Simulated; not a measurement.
Data:

```yaml
crystal:
  lattice:
    - [1.53789, 0.88790, 7.39955]
    - [-1.53789, 0.88790, 7.39955]
    - [0.00000, -1.77580, 7.39955]
  atoms:
    - { symbol: Li, position: [0.77778, 0.77778, 0.77778] }
    - { symbol: Li, position: [0.22222, 0.22222, 0.22222] }
    - { symbol: Li, position: [0.00000, 0.00000, 0.00000] }
```

All values below come from PBEsol, rigid bands (plane waves, PAW, scalar-relativistic). How the cell was made: cell and atoms relaxed with PBEsol.

Question: For narrow interconnects the product ρ₀λ of bulk resistivity and mean free path ranks metals, the lower the better. What is it here?

Answer: 9.9 (x), 9.9 (y), 9.5 (z) ×10⁻¹⁶ Ω·m².

Question: And the Drude plasma energy and the root-mean-square Fermi velocity at 300 K?

Answer: 6.4 (x), 6.4 (y), 6.7 (z) eV; 8.1e5 m/s.

A metal at this level (no band gap); rigid bands, thermally averaged at 300 K, both spins. Spin-orbit coupling is left out. τ is one relaxation time for all states; the product of resistivity and mean free path takes one path for all states instead.

Li (R-3m) is not the form stable at room temperature and pressure; it is a metastable, high-pressure, high- or low-temperature or hypothetical form.
